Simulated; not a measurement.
# Unnamed-code run on CsGeI3 (Cm, 5 atoms in the cell): self-consistent single point

Method of the run: PBE0, default PAW files made with PBE (plane waves; the unnamed code).

This input was run:

Unnamed-code input:
```yaml
# CsGeI3
crystal:
  lattice:
    - [4.247046, -4.422156, 0.000000]
    - [4.247046, 4.422156, 0.000000]
    - [-0.210387, 0.000000, 5.863886]
  atoms:
    - { symbol: Cs, position: [0.084650, 0.084650, 0.416240] }
    - { symbol: Ge, position: [0.629050, 0.629050, 0.883530] }
    - { symbol: I, position: [0.570200, 0.570200, 0.407990] }
    - { symbol: I, position: [0.071200, 0.620900, 0.902120] }
    - { symbol: I, position: [0.620900, 0.071200, 0.902120] }
basis:
  ecutwfc: 420.0
kpoints:
  mp_grid: { grid: [3, 3, 3] }
hamiltonian:
  xc: pbe0
  pseudopotentials: { kind: paw }
scf:
  occupations: { method: gaussian, width: 0.05 }
output:
  forces: true
  eigenvalues: true
  stress: true
```

The program printed (abridged):

```
WARN output.stress: scf.convergence.dr2_threshold = 1e-7 eV (the SCF's general default) is looser than the 5e-10 eV advised for a printed stress (1e-10 eV for …
WARN output.stress: scf.exx.energy_threshold = 1e-6 eV is looser than the 5e-8 eV advised for a stress under a hybrid functional (1e-8 eV for each atom of the …
WARN dft: RAYON_NUM_THREADS=1 ignored (pool sized by the plan → 1); use --threads N
Pseudopotentials: kind: paw
Pseudopotential: Cs, paw, valence charge 9
Pseudopotential: Ge, paw, valence charge 14
Pseudopotential: I, paw, valence charge 17
Crystal: 5 atoms, lattice volume = 220.260 Å³
Basis set: ecut = 420 eV, 4311 PW (Γ), exchange–correlation on 90×90×80 points (8 copies of the dense FFT grid, shifted against one another)
Bands: 45, of which v1, the nominal top of the filled ones, is band 37 counted from 1 (36 counted from 0)
Symmetry: 2 space group operations
Space group: Cm (ITA 8), of the structure as read, at distance tolerance 6.0e-5 Å
k-points: 10 of 27 (time reversal used)
PAW frozen core: Cs, regenerated for the run's functional, and the local potential with it
PAW frozen core: Ge, regenerated for the run's functional, and the local potential with it
PAW frozen core: I, regenerated for the run's functional, and the local potential with it
Initial density: superposition of atomic densities (neutral atoms: chi_scale 0, normalization atom), corrected by the library's trained network
Initial wavefunctions: pseudopotential atomic-orbital guess
Eigensolver: davidson
Functional: x = pbe(κ = 0.804, μ = 0.2195149727645171), c = pbe(β = 0.06672455060314922), warm-up for x = 0.75 pbe(κ = 0.804, μ = 0.2195149727645171) + 0.25 exact, c = pbe(β = 0.06672455060314922)
   [... inner SCF lines left out ...]
SCF 1 stopped early in 3 iterations: F = -32508.775587 eV  dr2 = 8.62e-5
Functional: x = 0.75 pbe(κ = 0.804, μ = 0.2195149727645171) + 0.25 exact, c = pbe(β = 0.06672455060314922)
Exchange kernel: α = 0.2500, full range, Wigner–Seitz truncation, v(0) = 11249.2129 eV·Å³, q-mesh 3×3×3, nearest image of the exchange supercell L = 17.60 Å, …
SCF 2 stopped early in 6 iterations: F = -32525.027933 eV  dr2 = 6.34e-6
hybrid outer 1: dexx = +1.755e-2 eV, tail = 7.61e-5 eV
Exchange kernel: α = 0.2500, full range, Wigner–Seitz truncation, v(0) = 11249.2129 eV·Å³, q-mesh 3×3×3, nearest image of the exchange supercell L = 17.60 Å, …
SCF 3 converged in 6 iterations: F = -32525.027764 eV  dr2 = 1.20e-9
hybrid outer 2: dexx = +2.749e-6 eV, tail = 6.40e-8 eV, Δε = 3.17e-3 eV (about 1.26e-4 eV left of the loop's levels), ΔF = 9.94e-3 eV/Å (tail 1.74e-3)
Exchange kernel: α = 0.2500, full range, Wigner–Seitz truncation, v(0) = 11249.2129 eV·Å³, q-mesh 3×3×3, nearest image of the exchange supercell L = 17.60 Å, …
SCF 4 converged in 2 iterations: F = -32525.027764 eV  dr2 = 4.48e-10
hybrid outer 3: dexx = +9.814e-10 eV, tail = 1.18e-9 eV, Δε = 9.34e-5 eV (about 2.62e-5 eV left of the loop's levels), ΔF = 2.13e-4 eV/Å (tail 2.39e-4)
hybrid SCF converged: 3 outer / 14 inner (+3 warm-up), last move |dexx| = 9.81e-10 eV, tail = 1.18e-9 eV
Stability not checked (fock_operator)
Free energy (F): -32525.027764 eV
Frozen-core exchange: fock
Harris-Foulkes:  -32525.027764 eV  (|F-HF|=8.00e-11)
Internal energy: -32525.027764 eV  (E = F + TS)
E sigma→0 (E₀):  -32525.027764 eV
Fermi energy:    5.322175 eV
--- Per-component energies (eV) ---
  E_band       = -1640.183158
  E_kinetic    = 815.163132
  E_local      = -10270.919342  (includes V_loc(G=0)·N_el)
  E_nonlocal   = 171.209558
  E_hartree    = 4992.636927
  E_xc         = -488.300367
  E_vxc        = -444.768554  (∫ρ·V_xc dr)
  E_exx        = -251.340923  (= α·E_x^exact, valence–valence)
  E_paw        = -21438.862058  (= ΣΔE_a)
  E_vpaw       = -1393.459852  (= ΣTr[D̂ρ^β])
  E_aug_tail   = 0.000279  (compensation charges beyond the density's cutoff)
  E_ewald      = -6053.004288
  E_core_change = -1.610682  (= ΣΔE_core)
  E_smearing   = -0.000000  (= −TS)
  E_closure    = 0.000000  (closes the sum)
  Σ components = -32525.027764   (vs F -32525.027764, Δ=0.00e0)
--- Forces (eV/Å), atoms counted from 1 ---
  atom   1  Cs     0.03705238    -0.00000000    -0.01038664
  atom   2  Ge    -0.29233460    -0.00000000     0.03442749
  atom   3  I      0.14090743     0.00000000    -0.04123990
  atom   4  I      0.05718793    -0.21657438     0.00860345
  atom   5  I      0.05718793     0.21657438     0.00860345
  max |Σ_I F_I| component: 7.84e-6 eV/Å
--- Stress (GPa, compression-positive) ---
        0.279917      -0.000000       0.022890
       -0.000000       0.117917      -0.000000
        0.022890      -0.000000       0.303436
  P = ⅓ Tr σ = 0.2338 GPa (2.338 kbar)
  The stress holds the Pulay correction. Without it, at fixed plane waves, as pw.x and ABINIT print it: P = 0.2171 GPa
--- Band table (eV; the first three rows and the last of 10) ---
  k-point 0: bands = ["-43.2910", "-43.2906", "-43.2408", "-43.2401", "-43.2394", "-43.2389", "-43.1629", "-43.1201", "-43.1111", "-43.1085", "-43.1085", "-43.1076", "-43.1075", "-42.9890", "-42.9883", "-23.9282", "-23.9260", "-23.9116", "-23.9036", [...]
  k-point 1: bands = ["-43.2910", "-43.2906", "-43.2408", "-43.2401", "-43.2394", "-43.2389", "-43.1628", "-43.1202", "-43.1111", "-43.1085", "-43.1085", "-43.1076", "-43.1075", "-42.9890", "-42.9883", "-23.9281", "-23.9260", "-23.9116", "-23.9036", [...]
  k-point 2: bands = ["-43.2909", "-43.2906", "-43.2407", "-43.2402", "-43.2393", "-43.2390", "-43.1629", "-43.1201", "-43.1111", "-43.1085", "-43.1085", "-43.1076", "-43.1075", "-42.9890", "-42.9883", "-23.9282", "-23.9260", "-23.9116", "-23.9036", [...]
  k-point 9: bands = ["-43.2909", "-43.2906", "-43.2406", "-43.2402", "-43.2393", "-43.2391", "-43.1628", "-43.1202", "-43.1111", "-43.1085", "-43.1085", "-43.1076", "-43.1075", "-42.9890", "-42.9883", "-23.9281", "-23.9261", "-23.9116", "-23.9036", [...]
```

The run converged, with 17 iterations in all over 4 SCF loops.

The starting cell comes from a database of computed structures (which also holds hypothetical and non-ambient phases and stackings), without a prior relaxation at this level. Its lattice was rescaled by a random factor within 2.5 % of one. Spin-orbit coupling is off. The unnamed code's pressure includes its estimate of the finite-basis (Pulay) stress. The band gap that follows from the levels on this 3×3×3 mesh is not converged: another mesh or the band path of this cell gives a smaller one.

Cost on one core of a shared machine: roughly 5 min.
